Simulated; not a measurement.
## BaMn2As2 under a change: Mn → Re

Start from BaMn$_{2}$As$_{2}$ (space group I4/mmm, No. 139; a = 3.829 Å, c = 13.234 Å; ferromagnetic; a cell from a computed database, its experimental status unchecked).

Perturbation: full substitution Mn → Re, then cell and atoms are relaxed.

The values are results of an electronic-structure code, PBEsol, PAW, cutoff 420 eV, scalar-relativistic without spin-orbit coupling, not measurements. k-mesh 17×17×17 (Γ-centred); smearing 0.05 eV (Fermi–Dirac), for the changed cell.

The volume per atom goes up by 1.69 Å³, from 19.40 Å³ to 21.09 Å³ and the density goes up by 3.59 g/cm³, from 6.80 g/cm³ to 10.39 g/cm³. The lattice parameter a grows by 0.116 Å to 3.945 Å and the c/a ratio falls by 0.022 to 3.434. The space group stays I4/mmm (No. 139) and the shortest interatomic distance rises by 0.127 Å to 2.499 Å. The band gap remains zero.

Final structure:

```xyz
5
Lattice="-1.9726 1.9726 6.7750 1.9726 -1.9726 6.7750 1.9726 1.9726 -6.7750" Properties=species:S:1:pos:R:3 pbc="T T T"
Ba     0.0000     0.0000     0.0000
Re     0.0000     1.9726     3.3875
Re     1.9726     0.0000     3.3875
As     0.0000     0.0000     8.6281
As     0.0000     0.0000     4.9218
```

The magnetic state is the one reached from the starting moments; the real material's order can differ, and small cells can't hold many antiferromagnetic ones. Stability against distortions was not tested. As relaxed here, BaRe2As2 is a hypothetical phase, not in the database extracts checked. Spin-polarised in the final run: base; the other runs are not. BaRe2As2 has a high density of states at the Fermi level and may be magnetic at this level.
